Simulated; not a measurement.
Functionals compared on F on monolayer 1H WS2, one in a 3x3 cell, started at the site 'over W at depth 1.6 Å', in the program (plane waves, PAW). The structure was relaxed with PBE; the other rows are single points on it, each with its references at the same level. Cutoff 420 eV (500 eV for r2SCAN). The points keep PBE's geometry, so the relaxation under RPBE and r2SCAN themselves is left out.

Host crystal: monolayer 1H WS2, with a band gap (PBE, scalar-relativistic without spin-orbit coupling).

Slab: 28 atoms; k 2x2x1, smearing 0.01 eV, dipole-corrected; 1 atoms held, the rest relaxed; no symmetry held; spin-polarised, ending with about 1.0 μB a cell; orders that need a larger cell were not tried, no spin-orbit, no U, no dispersion correction. At the end it is bonded to S. In PBE it is, or lies within 0.03 eV of, the lowest of the starts that converged. These notes are the PBE run's. r2SCAN: The program's check for a lower electronic state was not made. Adsorption energies are against ½ F2(g). A negative adsorption energy means that the adsorbate is more stable on the surface than in its reference.

```
functional  adsorption energy (eV)  magnetic moment of the cell (μB)         rough cost of the single point
----------  ----------------------  --------------------------------  -------------------------------------
PBE                          -0.40                              1.00                                      –
RPBE                         -0.29                              1.00  about 4 core-minutes (a rough figure)
r2SCAN                       -0.38                              1.00            very roughly 9 core-minutes
```

The program is a quantum-chemistry and plane-wave code.
